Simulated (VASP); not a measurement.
Mg2Ge: energy against strain

Mg2Ge (antifluorite, Fm-3m, 21.917 Å³/atom and stress up to 0.13 GPa in the relaxed cell, cube axes along x, y and z) under a strain ε along a cube axis (axis z), the other axes held. PBE in VASP (plane waves, PAW), 480 eV, 8×8×8 Γ-centred mesh, Gaussian smearing 0.05 eV; ions are relaxed, or left where forces stay under 0.02 eV/Å, within the symmetry of each cell.

Here s stands for strain and y for E less E0.

| strain (%) | E less E0 (meV/atom) |
|---|---|
| -1.50 | 2.13 |
| -1.00 | 1.04 |
| -0.50 | 0.33 |
| 0.00 | 0.00 |
| 0.50 | 0.05 |
| 1.00 | 0.46 |
| 1.50 | 1.24 |
| 3.00 | ? |

Taking a parabola for y over the 7 complete rows: Least squares gives y = 0.002 - 0.2936·s + 0.7481·s². Residuals (row less fit): 0.004, -0.004, -0.006, -0.002, 0.008, 0.004, -0.005; standard error 0.006 (degrees of freedom: 4). Twice the quadratic coefficient over the volume, 2 × 0.7481 meV × 10⁴ × 0.1602 / 21.917 Å³, is the elastic constant C11 = 109.4 ± 0.4 GPa (± standard error of the fit, which holds the terms cut off). The linear term is no property of Mg2Ge: at equilibrium it would vanish. It shows that the starting cell is slightly too small for the energy minimum at this fixed cutoff, where the slope of the energy can differ from the printed stress because the plane-wave basis changes with the cell.

**Question.** Estimate the missing y (s = 3.00); what did the run itself give?

**Answer.** y = 0.002 - 0.2936 × 3.0 + 0.7481 × 3.0² = 5.854 meV/atom. The calculation gives 5.63 meV/atom, 0.224 meV/atom below the prediction (4.0 % of the range of y in the table). The row lies outside the fitted rows, so this is an extrapolation. From the scatter of the fitted rows alone, a prediction at this place has a standard error of 0.025 meV/atom, so the miss is 9.0 times that.

A polynomial of degree 3 through the 12 other runs of the series gives 5.64 there, so most of the miss is curvature that the fit leaves out. Rows are the converged runs of the series near zero and its far end, less any whose ions stayed unrelaxed beside relaxed ones; series whose fitted rows scatter by over a few per cent of the range, as at a crossing or softening among them, aren't shown in this form. Most that stay on the fit to the last digits aren't either.
